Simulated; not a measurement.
The reference is CsPbBr$_{3}$ in the cubic perovskite structure (space group Pm-3m, No. 221; a = 5.8721 Å).

Perturbation: cell and atoms relaxed at a pressure of 18 GPa.

Levels (PAW): PBEsol (420 eV, no SOC); PBEsol+SOC (420 eV, spin-orbit coupling included).

The geometry is relaxed with PBEsol.

- PBEsol pressure = 18.0 GPa
- PBEsol gap character = absent
- PBEsol band gap = zero

Predict the pressure, gap character and band gap from PBEsol+SOC.

The pressure shrinks by 0.6 GPa, from 18.0 GPa to 17.4 GPa; the gap character goes from absent to indirect, k = (0.167, -1/2, -1/2) in the run's primitive reciprocal basis → R–M (43 % along); the band gap changes from zero to 0.66 eV.

Single points use the geometry relaxed with PBEsol. The mesh was chosen for an insulator and is coarse for the gapless case. The spin-orbit shifts are approximate. Spin-orbit coupling, missing from the scalar runs, can matter with Pb. Load acts through the strain it causes; cell and atoms are relaxed under it. Whether these cells are dynamically stable was not tested. Competing high-pressure phases were not computed. The runs without spin-orbit coupling are not spin-polarised. Many cubic perovskites are stable only at high temperature; tilts and polar distortions were not tested. This is not the structure that CsPbBr3 has at room temperature and ambient pressure. A zero or small gap of CsPbBr3 under pressure 18 GPa can be the functional's error rather than a property of the material.
